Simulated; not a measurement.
# Mg2Si, response to strain

Take Mg2Si (space group Fm-3m, No. 225) as the base.

```
Mg2Si
1.0
    0.00000     3.18242     3.18242
    3.18242     0.00000     3.18242
    3.18242     3.18242     0.00000
Si Mg
1 2
Direct
  0.00000   0.00000   0.00000
  0.25000   0.25000   0.25000
  0.75000   0.75000   0.75000
```

Cartesian axes are those of the cell as printed.

Strains are applied to the cell and any free atomic positions relax; under biaxial strain the out-of-plane vector relaxes too; under stress the whole cell relaxes.

All numbers come from PBE (PAW; 420 eV plane waves; no spin-orbit coupling).

Notes on the quantities. pressure: mean of the normal stresses, compression positive.

```csv
change,pressure,band gap,space group,volume per atom
base,0.0 GPa,0.22 eV,Fm-3m (No. 225),21.49 Å³
"biaxial strain +4.14 %, plane normal [111], relaxed out of plane",?,?,R-3m (No. 166),22.90 Å³
isotropic strain −3.79 %,?,0.07 eV,Fm-3m (No. 225),19.14 Å³
isotropic strain −0.34 %,0.56 GPa,0.21 eV,Fm-3m (No. 225),21.27 Å³
"uniaxial stress, 5 GPa tension along x",–,0.09 eV,I4/mmm (No. 139),?
tensor shear ε_xy = −0.46 %,0.00 GPa,0.18 eV,Immm (No. 71),21.49 Å³
```

**Question.** Complete the table.

**Answer.** 
- biaxial strain +4.14 %, plane normal [111], relaxed out of plane, pressure: -2.9 GPa
- biaxial strain +4.14 %, plane normal [111], relaxed out of plane, band gap: zero
- isotropic strain −3.79 %, pressure: 7.89 GPa
- uniaxial stress, 5 GPa tension along x, volume per atom: 22.23 Å³

A case with no gap was solved on a k-mesh chosen for an insulator, which is coarse for it. Beyond what the load breaks, stability against distortions was not tested. All final runs are without spin polarisation. A zero or small gap of Mg2Si can be the functional's error rather than a property of the material.
